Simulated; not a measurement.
1T (CdI2-type) CaI2, treated with PBE-D3(BJ) (PAW).

Numerical settings: plane-wave cutoff 500 eV, scalar-relativistic PAW data made under PBE.

Computed at the level's own relaxed cell.

Q: What does this level give for the volume per atom, lattice parameter a and lattice parameter c?

A: 
* **volume per atom**: 39.29 Å³/atom
* **lattice parameter a**: 4.434 Å
* **lattice parameter c**: 6.925 Å

Spin–orbit coupling is not included.

The computed numbers hold no vibrational or temperature effects.
